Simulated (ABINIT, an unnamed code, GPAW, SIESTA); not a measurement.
**CaZn₂P₂ (P-3m1, 5 atoms in the cell) computed with different codes at matched settings**

Self-consistent single point.

```
CELL_PARAMETERS angstrom
      4.01543     0.00000     0.00000
     -2.00772     3.47746     0.00000
      0.00000     0.00000     6.81288
ATOMIC_POSITIONS crystal
  Ca 0.00000 0.00000 0.00000
  Zn 0.33333 0.66667 0.63328
  Zn 0.66667 0.33333 0.36672
  P  0.66667 0.33333 0.73625
  P  0.33333 0.66667 0.26375
```

Shared settings, as the unnamed code writes them: kpoints.mp_grid.grid = 1 1 1; scf.occupations.method = fermi_dirac; scf.occupations.width = 0.0037 Ry. Potentials and cutoffs stand in the table.

```tsv
code	model	pressure (GPa)	largest force (eV/Å)	cutoff
SIESTA	LDA PW92, numerical atomic orbitals DZP, PseudoDojo LDA standard norm-conserving potentials (rewritten from UPF to PSML)	20.51	1.299	grid 350 Ry
ABINIT	LDA (PW92), PAW (JTH v2.0 LDA PAW)	19.94	1.176	30 Ha
GPAW	LDA (Perdew-Wang 92), GPAW PAW datasets LDA (gpaw-data 1.0.1)	19.85	1.124	800 eV
unnamed code	LDA (PW92), default PAW files made with PBE	19.91	1.158	30.9 Ry
```

Size of the force on each atom (eV/Å): Sizes of forces hide their directions.

```tsv
code	Ca1	Zn2	Zn3	P4	P5
SIESTA	0.000	1.299	1.299	0.830	0.830
ABINIT	0.000	0.306	0.306	1.176	1.176
GPAW	0.000	0.306	0.306	1.124	1.124
unnamed code	0.000	0.309	0.309	1.158	1.158
```

The spread over the programs that give each value: pressure within 0.66 GPa; largest force within 0.175 eV/Å, though it sits on Zn in SIESTA and on P in the other programs, so this spread hides a larger disagreement atom by atom.

SIESTA uses small atom-centred bases, whose incompleteness enters pressures, forces and empty levels differently from a plane-wave cutoff. The unnamed code's pressure is given at a fixed set of plane waves, as the other plane-wave codes print theirs; with its correction for the finite basis it is 19.98 GPa. In the force vectors, SIESTA (by 0.993) lies more than 0.08 eV/Å from the median of the plane-wave programs.

On the base mesh (8 8 4) the same programs gave: the unnamed code pressure -4.57 GPa; ABINIT pressure -4.63 GPa; GPAW pressure -4.48 GPa; SIESTA pressure -2.69 GPa.

The single k-point (Γ) is far from converged: it even turns the sign of the pressure. The pressures of about 20 GPa and the forces in the tables are therefore no properties of the crystal, and only compare the programs at equal settings.

The starting cell comes from a database of computed structures (which also holds hypothetical and non-ambient phases and stackings), without a prior relaxation at this level.

Left out of this page: CP2K (on another mesh); FLEUR (with a known weakness of the program).

Keys are those of the unnamed code.
